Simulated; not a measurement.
Starting structure for the (100) surface of rock-salt TiN, S on all N sites of the second plane (bottom of the slab: a bare face, its two planes held).

```
CELL_PARAMETERS angstrom
      3.00301     0.00000     0.00000
      0.00000     3.00301     0.00000
      0.00000     0.00000    27.50000
ATOMIC_POSITIONS crystal
  N  0.00000 0.00000 0.29954
  Ti 0.50000 0.50000 0.29954
  N  0.50000 0.50000 0.37676
  Ti 0.00000 0.00000 0.37676
  N  0.00000 0.00000 0.45397
  Ti 0.50000 0.50000 0.45397
  N  0.50000 0.50000 0.53119
  Ti 0.00000 0.00000 0.53119
  S  0.00000 0.00000 0.61582
  Ti 0.50000 0.50000 0.61582
  N  0.50000 0.50000 0.70046
  Ti 0.00000 0.00000 0.70046
```

Method: PBE (plane waves to 420 eV, PAW).

Set-up: 12 atoms, 11.0 Å thick at the start with caps and adatoms (thin: gaps and levels are the slab's own); mesh 12x12x1; 0.1 eV smearing; dipole correction on; 4 atoms held, the rest relaxed; start symmetry kept, larger cells not searched; no spin, no spin-orbit, no U. Held atoms (counted from 1): 1, 2, 3, 4.

Problem. Which atoms move most when this structure relaxes, how far, and what energy is gained?

Solution. the energy falls by 2.28 eV; 1 N–Ti and 1 S–Ti bond a 1x1 cell broke, both along the normal. In PBE it lies 1.28 eV a 1x1 cell over the lowest computed structure of the same composition (S on all N sites of the top plane). Moves over a fifth of the largest (Å, atoms counted from 1):

| atom | Δx | Δy | Δz |
|---|---|---|---|
| N11 | 0.00 | 0.00 | 1.25 |
| Ti12 | 0.00 | 0.00 | 1.12 |
| S9 | 0.00 | 0.00 | 0.96 |
| Ti10 | 0.00 | 0.00 | -0.25 |

Path of the relaxation:

```json
[
 {"step": "1", "E − E_final (eV)": "2.281", "largest force component (eV/Å)": "1.194"},
 {"step": "3", "E − E_final (eV)": "2.148", "largest force component (eV/Å)": "0.174"},
 {"step": "5", "E − E_final (eV)": "2.092", "largest force component (eV/Å)": "0.900"},
 {"step": "7", "E − E_final (eV)": "1.459", "largest force component (eV/Å)": "1.998"},
 {"step": "8", "E − E_final (eV)": "0.873", "largest force component (eV/Å)": "1.751"},
 {"step": "10", "E − E_final (eV)": "0.244", "largest force component (eV/Å)": "0.329"},
 {"step": "12", "E − E_final (eV)": "0.013", "largest force component (eV/Å)": "0.095"},
 {"step": "14", "E − E_final (eV)": "0.000", "largest force component (eV/Å)": "0.007"}
]
```
